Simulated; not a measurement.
Al on the 1x1 (100) surface of rock-salt TaC (cut with top plane C + Ta), one in a 2x2 cell, energies for each (40.1 Å²). Energies are against an atom of fcc Al, without zero-point or thermal terms; each row is named by its start.

Level of theory: PBE (plane waves to 420 eV, PAW).

Slab: 33 atoms, 6.8 Å thick at the start under the adsorbate (thin: gaps and levels are the slab's own); k 5x5x1, smearing 0.1 eV, dipole-corrected; 16 atoms held, the rest relaxed; each run with such symmetry as its start has; no spin, no spin-orbit, no U, no dispersion correction.

A negative adsorption energy means that the adsorbate is more stable on the surface than in its reference. Heights count from the host atoms within 0.3 Å of the top one.

| starting site | E_ads (eV) | height (Å) | nearest host atom (Å) | bonded to | Δ work function (eV) | lateral drift (Å) |
|---|---|---|---|---|---|---|
| top C | 0.74 | 2.02 | C 2.03 | C + 4 Ta | 1.04 | 0.0 |
| top Ta | 2.04 | 2.73 | Ta 2.79 | Ta | 0.13 | 0.0 |
| hollow C-C-Ta-Ta | 1.05 | 2.07 | C 2.50 | 2 Ta | 0.56 | 0.0 |
| bridge C-Ta (span 2.2 Å) | 0.74 | 2.02 | C 2.03 | C + 4 Ta | 1.04 | 1.1 |
